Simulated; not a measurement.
```
CELL_PARAMETERS angstrom
      0.05461    -6.42626    -0.09024
      6.40049    -1.66185    -0.09427
     -1.53335     3.31000     5.97436
ATOMIC_POSITIONS crystal
  Sc 0.17118 0.67888 0.68747
  Ga 0.66051 0.68349 0.69465
  Sc 0.82882 0.32112 0.31253
  Ga 0.33949 0.31651 0.30535
  Ga 0.65821 0.82160 0.20759
  Sc 0.16168 0.82020 0.21264
  Ga 0.34179 0.17840 0.79241
  Sc 0.83832 0.17980 0.78736
  O  0.11862 0.01322 0.74185
  O  0.60127 0.00173 0.74303
  O  0.88138 0.98678 0.25815
  O  0.39873 0.99827 0.25697
  O  0.80221 0.66288 0.42656
  O  0.31311 0.64010 0.44201
  O  0.19779 0.33712 0.57344
  O  0.68689 0.35990 0.55799
  O  0.99396 0.31320 0.11766
  O  0.45888 0.32984 0.09759
  O  0.00604 0.68680 0.88234
  O  0.54112 0.67016 0.90241
```

Values marked by level come from PBE (plane waves to 420 eV, PAW); HSE06 (plane waves to 420 eV, PAW). Geometries and values that name no level are of the first. Scalar-relativistic, without spin–orbit coupling; PBE gaps are too small against experiment. Its k-point mesh 4×4×4, Fermi–Dirac width 0.01 eV. HSE06 ran on meshes of its own (3×3×3); its edges and gaps are taken over the mesh and over extra points off it, mostly where PBE has its edges.

Give the composition and order of this alloy cell, and its volume, bond lengths and gap.

A 20-atom cell of (Ga,Sc)2O3 started in the beta-gallia structure, site fractions Ga 0.500, Sc 0.500, short-range order -0.38 in the first shell of the mixed sites (0 is random, a negative value favours unlike neighbours), space group P-1 at the end.
The volume per atom is 12.13 Å³, the O–Sc bonds is 2.076 Å on average, from 1.962 to 2.225 (20) and the Ga–O bonds comes out as 1.944 Å on average, from 1.852 to 2.082 (18). The PBE gap over the mesh and listed points off it is 3.26 eV and the HSE06 gap (3×3×3 mesh) is 4.92 eV.
